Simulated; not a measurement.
**LiNbO3, pressure series**

The parent structure is ilmenite-type LiNbO3 (space group R-3, No. 148; a = 5.195 Å, c = 14.179 Å (hexagonal axes)), not the ordinary ferroelectric phase (R3c).

Cell and atoms are relaxed at each pressure.

The values are results of PBEsol, PAW, 420 eV (spin-orbit coupling left out), not measurements.

```csv
variant,band gap,density,width of the top valence band
base,3.98 eV,4.44 g/cm³,0.32 eV
pressure −2 GPa,3.99 eV,4.33 g/cm³,0.30 eV
pressure −1 GPa,3.99 eV,4.39 g/cm³,0.31 eV
pressure 0.3 GPa,3.98 eV,4.46 g/cm³,0.32 eV
pressure 0.7 GPa,3.98 eV,4.48 g/cm³,0.32 eV
pressure 1.5 GPa,3.97 eV,4.52 g/cm³,0.32 eV
pressure 3 GPa,3.97 eV,4.60 g/cm³,0.32 eV
pressure 5 GPa,3.95 eV,4.69 g/cm³,0.32 eV
pressure 7.5 GPa,3.93 eV,4.80 g/cm³,0.32 eV
pressure 10 GPa,3.91 eV,4.90 g/cm³,0.32 eV
```

Load acts through the strain it causes; cell and atoms are relaxed under it. Whether these cells are dynamically stable was not tested. Competing high-pressure phases were not computed.
